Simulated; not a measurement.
Starting structure for Al on the 1x1 (110) surface of 3C silicon carbide (cut with top plane C + Si), one in a 2x2 cell, started at the site 'hollow C-C-Si-Si'.

Host crystal: 3C silicon carbide, with a band gap (PBE, scalar-relativistic without spin-orbit coupling).

```
CELL_PARAMETERS angstrom
      6.19426     0.00000     0.00000
      0.00000     8.76000     0.00000
      0.00000     0.00000    27.00000
ATOMIC_POSITIONS crystal
  C  0.00000 0.36841 0.35704
  C  0.00000 0.86841 0.35704
  C  0.50000 0.36841 0.35704
  C  0.50000 0.86841 0.35704
  Si 0.25000 0.27125 0.36602
  Si 0.25000 0.77125 0.36602
  Si 0.75000 0.27125 0.36602
  Si 0.75000 0.77125 0.36602
  C  0.25000 0.11854 0.41341
  C  0.25000 0.61854 0.41341
  C  0.75000 0.11854 0.41341
  C  0.75000 0.61854 0.41341
  Si 0.00000 0.99658 0.41191
  Si 0.00000 0.49658 0.41191
  Si 0.50000 0.99658 0.41191
  Si 0.50000 0.49658 0.41191
  C  0.00000 0.37268 0.47117
  C  0.00000 0.87268 0.47117
  C  0.50000 0.37268 0.47117
  C  0.50000 0.87268 0.47117
  Si 0.25000 0.24764 0.47189
  Si 0.25000 0.74764 0.47189
  Si 0.75000 0.24764 0.47189
  Si 0.75000 0.74764 0.47189
  C  0.25000 0.12267 0.52883
  C  0.25000 0.62267 0.52883
  C  0.75000 0.12267 0.52883
  C  0.75000 0.62267 0.52883
  Si 0.00000 0.99762 0.52811
  Si 0.00000 0.49762 0.52811
  Si 0.50000 0.99762 0.52811
  Si 0.50000 0.49762 0.52811
  C  0.00000 0.36850 0.58659
  C  0.00000 0.86850 0.58659
  C  0.50000 0.36850 0.58659
  C  0.50000 0.86850 0.58659
  Si 0.25000 0.24654 0.58809
  Si 0.25000 0.74654 0.58809
  Si 0.75000 0.24654 0.58809
  Si 0.75000 0.74654 0.58809
  C  0.25000 0.11836 0.64296
  C  0.25000 0.61836 0.64296
  C  0.75000 0.11836 0.64296
  C  0.75000 0.61836 0.64296
  Si 0.00000 0.02120 0.63398
  Si 0.00000 0.52120 0.63398
  Si 0.50000 0.02120 0.63398
  Si 0.50000 0.52120 0.63398
  Al 0.00000 0.28100 0.67556
```

Method: PBE (plane waves to 420 eV, PAW).

Slab: 49 atoms, 7.7 Å thick at the start under the adsorbate (thin: gaps and levels are the slab's own); k 3x3x1, smearing 0.01 eV, dipole-corrected; 24 atoms held, the rest relaxed; start symmetry kept, larger cells not searched; spin-polarised, no spin-orbit, no U, no dispersion correction. Held atoms (counted from 1): 1, 2, 3, 4, 5, 6, 7, 8, 9, 10, 11, 12, 13, 14, 15, 16, 17, 18, 19, 20, 21, 22, 23, 24.

Which atoms move most when this structure relaxes, how far, and what energy is gained?

the energy falls by 1.13 eV. The run ends with a moment of 0.0 μB a cell, a value that depends on the mesh. At the end it is bonded to 2 C + 2 Si. In PBE it is, or lies within 0.03 eV of, the lowest of the starts that converged. Moves over a fifth of the largest (Å, atoms counted from 1):

```csv
atom,Δx,Δy,Δz
Si46,0.00,-0.06,0.28
Al49,0.00,-0.21,0.08
Si45,0.00,-0.21,-0.01
C41,-0.09,0.00,0.09
C43,0.09,0.00,0.09
Si47,0.00,0.03,0.10
C34,0.00,-0.04,-0.09
Si48,0.00,0.07,0.03
C36,0.00,0.07,0.03
Si37,0.00,0.00,-0.06
Si39,0.00,0.00,-0.06
C42,-0.01,0.06,0.02
C44,0.01,0.06,0.02
```

Path of the relaxation:

```tsv
step	E − E_final (eV)
1	1.130
2	0.309
3	0.052
4	0.019
5	0.004
6	0.002
7	0.000
8	0.000
```
